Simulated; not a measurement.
**How far PBE and r2SCAN part for SnTe, uniaxial strain ε_yy = −0.13 %**

Base system: SnTe in the rock salt structure (space group Fm-3m, No. 225; a = 6.409 Å). Axes: x, y, z lie along the cube axes.

(Cell as relaxed with PBE.)

Levels (PAW): PBE (420 eV, no spin-orbit coupling); r2SCAN (500 eV, without spin-orbit coupling).

Each level relaxes its own structure.

```tsv
base	PBE	r2SCAN
volume per atom	32.91 Å³	32.30 Å³
lattice parameter a	6.409 Å	6.370 Å
band gap	0.05 eV	0.13 eV
```

Now apply this change: uniaxial strain ε_yy = −0.13 %, all other strain components held at zero; the atoms relax in the strained cell.

```csv
quantity,PBE,r2SCAN
energy relative to the base (free energy F),0.0 meV/atom,0.0 meV/atom
shortest interatomic distance,3.200 Å,3.181 Å
"valley order (the lowest conduction-band minima on the path, energy above the VBM, named in the base's zone)","L along [1-11] 0.05 eV; a point along [101], about 0.6 Å⁻¹ from Γ 0.58 eV; a point along [001], about 0.3 Å⁻¹ from Γ 1.01 eV; a point along [010], about 0.4 Å⁻¹ from Γ 1.02 eV","L along [1-11] 0.13 eV; a point along [101], about 0.6 Å⁻¹ from Γ 0.62 eV; a point along [001], about 0.3 Å⁻¹ from Γ 0.99 eV; a point along [010], about 0.3 Å⁻¹ from Γ 1.00 eV"
"pressure (mean of the normal stresses, compression positive)",0.1 GPa,0.1 GPa
```

PBE's shortest interatomic distance lies 0.0197 Å above r2SCAN's (0.6 %); both order the valleys alike; the two agree on the energy relative to the base and pressure. Neither level is exact; r2SCAN is the comparison here, not a measurement.

With Te present, leaving out spin-orbit coupling can change the band edges. No phonon test of stability was made. The final runs are not spin-polarised. Gaps under 0.05 eV, about the width of the smearing, are given as zero. A zero or small gap of SnTe can be the functional's error rather than a property of the material.
